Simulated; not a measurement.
## Pressure series in PbO

The reference is PbO (space group P4/nmm, No. 129; a = 4.034 Å, c = 4.994 Å; layered, stacked along the Cartesian z axis).

Cell and atoms are relaxed at each pressure.

All numbers come from PBE-D3(BJ), no SOC.

Notes on the quantities. band gap: an upper bound: an edge found on the path is not a true extremum; the base alone; enthalpy: H = E + PV relative to the base's energy.

| variant | volume per atom | band gap | enthalpy |
|---|---|---|---|
| base | 20.32 Å³ | 1.27 eV | – |
| pressure 0.3 GPa | 20.06 Å³ | 1.22 eV | +0.04 eV/atom |
| pressure 1.5 GPa | 19.19 Å³ | 1.07 eV | +0.18 eV/atom |
| pressure 3 GPa | 18.42 Å³ | 0.96 eV | +0.36 eV/atom |
| pressure 5 GPa | 17.66 Å³ | 0.87 eV | +0.59 eV/atom |
| pressure 7.5 GPa | 16.93 Å³ | 0.83 eV | +0.85 eV/atom |
| pressure 10 GPa | 16.34 Å³ | 0.76 eV | +1.11 eV/atom |

From pressure 10 GPa on, the axis ratios lie over 15 % from the base's, so the cell there is far from its starting form. Spin-orbit coupling, missing from the scalar runs, can matter with Pb. Load acts through the strain it causes; cell and atoms are relaxed under it. Stability against distortions was not tested. Competing high-pressure phases were not computed. The program warned that a D3 coordination switch lies within reach, so dispersion energies are less smooth here.
